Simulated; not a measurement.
The reference is MgI2 in the CdI2 type structure (space group P-3m1, No. 164; a = 4.060 Å, c = 6.580 Å; layered, stacked along the Cartesian z axis). Axes: x lies along a and z along c of the hexagonal cell.

Computed with Kohn–Sham DFT with the PBEsol-D3(BJ) functional, run with PAW and 420 eV plane waves, no SOC.

It is then changed as follows: an isotropic linear strain of +1.50 %, atoms relaxed at fixed cell.

Problem. Predict the stress tensor and what it implies for the stiffness.

Solution. Stress of the strained cell less that of the base (GPa, compression positive):
```
  -1.06    0.00    0.00
   0.00   -1.06    0.00
   0.00    0.00   -0.65
```

Then B = −ΔP/(ΔV/V₀) with ΔV/V₀ = 0.0457 gives secant stiffness values (nonlinear terms included at this strain): B (at held cell shape, above the free-shape value) ≈ 20 GPa.

As a check, the harmonic strain energy −½ V₀ Δσ:ε is 4.1 meV/atom; the computed energy rise is 4.3 meV/atom.

Whether these cells are dynamically stable was not tested.
